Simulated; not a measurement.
The reference is ZnInGaO₄ (space group R3m, No. 160; a = 3.311 Å, c = 25.762 Å (hexagonal axes)).

Now apply this change: every Zn is replaced by Mg, then cell and atoms are relaxed.

Calculations: Kohn–Sham DFT with the r2SCAN functional, run with PAW and 500 eV plane waves, scalar-relativistic without spin-orbit coupling.

Base, band edges from the VBM (valence, conduction): Γ 0.00, 1.77; F -0.52, 6.04; S₂ -0.46, 7.24; S₀ -0.46, 7.24; L -0.35, 5.92; H₀ -0.46, 7.23; H₂ -0.46, 7.23; T 0.00, 3.11 eV.

### Question
Give the band edges at the high-symmetry points of the new zone, measured from its valence-band maximum.

### Answer
| point | valence edge (eV) | conduction edge (eV) |
|---|---|---|
| Γ | -0.13 | 2.76 |
| T | -0.19 | 3.83 |
| H₂ | -0.08 | 7.77 |
| H₀ | -0.08 | 7.77 |
| L | -0.07 | 6.53 |
| S₀ | -0.08 | 7.78 |
| S₂ | -0.08 | 7.78 |
| F | -0.01 | 6.62 |

The gap is 2.76 eV, indirect, Γ–S₀ (36 % along) → Γ.

Whether these cells are dynamically stable was not tested. Both cells are ordered models: in the real layered compounds, Ga shares its sites at random with Zn or Mg.
